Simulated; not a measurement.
Starting structure for a constructed model of the (111)A surface of zinc-blende AlP, Al-terminated, 2x2 P adatom at T4 (bottom of the slab: 3 H on 4 bottom sites).

```
CELL_PARAMETERS angstrom
      7.78987     0.00000     0.00000
     -3.89494     6.74623     0.00000
      0.00000     0.00000    32.50000
ATOMIC_POSITIONS crystal
  P  0.00000 0.00000 0.29199
  P  0.50000 0.00000 0.29199
  P  0.00000 0.50000 0.29199
  P  0.50000 0.50000 0.29199
  Al 0.33333 0.16667 0.31645
  Al 0.83333 0.16667 0.31645
  Al 0.33333 0.66667 0.31645
  Al 0.83333 0.66667 0.31645
  P  0.33333 0.16667 0.38984
  P  0.83333 0.16667 0.38984
  P  0.33333 0.66667 0.38984
  P  0.83333 0.66667 0.38984
  Al 0.16667 0.33333 0.41430
  Al 0.66667 0.33333 0.41430
  Al 0.16667 0.83333 0.41430
  Al 0.66667 0.83333 0.41430
  P  0.16667 0.33333 0.48769
  P  0.66667 0.33333 0.48769
  P  0.16667 0.83333 0.48769
  P  0.66667 0.83333 0.48769
  Al 0.00000 0.00000 0.51216
  Al 0.50000 0.00000 0.51216
  Al 0.00000 0.50000 0.51216
  Al 0.50000 0.50000 0.51216
  P  0.00000 0.00000 0.58554
  P  0.50000 0.00000 0.58554
  P  0.00000 0.50000 0.58554
  P  0.50000 0.50000 0.58554
  Al 0.33333 0.16667 0.61001
  Al 0.83333 0.16667 0.61001
  Al 0.33333 0.66667 0.61001
  Al 0.83333 0.66667 0.61001
  P  0.33333 0.16667 0.68340
  P  0.83333 0.16667 0.68340
  P  0.33333 0.66667 0.68340
  P  0.83333 0.66667 0.68340
  Al 0.16667 0.33333 0.70786
  Al 0.66667 0.33333 0.70786
  Al 0.16667 0.83333 0.70786
  Al 0.66667 0.83333 0.70786
  H  0.00000 0.00000 0.24768
  H  0.50000 0.00000 0.24768
  H  0.00000 0.50000 0.24768
  P  0.33333 0.16667 0.75232
```

Calculation: PBE (plane waves to 420 eV, PAW).

Set-up: 44 atoms, 16.4 Å thick at the start with caps and adatoms; mesh 3x3x1; 0.025 eV smearing; dipole correction on; 8 atoms held, the rest relaxed; start symmetry kept, larger cells not searched; no spin, no spin-orbit, no U. Held atoms (counted from 1): 9, 10, 11, 12, 13, 14, 15, 16.

Task: Which atoms move most when this structure relaxes, how far, and what energy is gained?

Result: the energy falls by 2.61 eV; 1 P–P bonds broke. In PBE it lies 0.04 eV a 1x1 cell over the lowest computed structure of the same composition (2x2 P adatom at H3). Moves over a fifth of the largest (Å, atoms counted from 1):

```tsv
atom	Δx	Δy	Δz
P33	0.00	0.00	-0.63
Al29	0.00	0.00	-0.49
Al37	0.37	-0.21	0.06
Al38	-0.37	-0.21	0.06
Al39	0.00	0.43	0.06
Al40	0.00	0.00	-0.39
P44	0.00	0.00	0.32
P4	0.00	0.00	-0.27
P34	0.00	0.08	0.24
P35	-0.07	-0.04	0.24
P36	0.07	-0.04	0.24
Al5	0.00	0.16	-0.01
Al7	0.14	-0.08	-0.01
Al8	-0.14	-0.08	-0.01
H41	-0.02	0.02	0.15
H42	0.02	0.02	0.15
H43	0.00	-0.03	0.14
P1	0.02	-0.01	0.14
P2	-0.02	-0.01	0.14
Al30	0.00	0.02	0.14
Al31	-0.02	-0.01	0.14
Al32	0.02	-0.01	0.14
P3	0.00	0.03	0.13
```

Path of the relaxation:

| step | E − E_final (eV) |
|---|---|
| 1 | 2.608 |
| 3 | 1.543 |
| 4 | 1.307 |
| 6 | 0.600 |
| 8 | 0.065 |
| 10 | 0.002 |
| 11 | 0.002 |
| 14 | 0.000 |
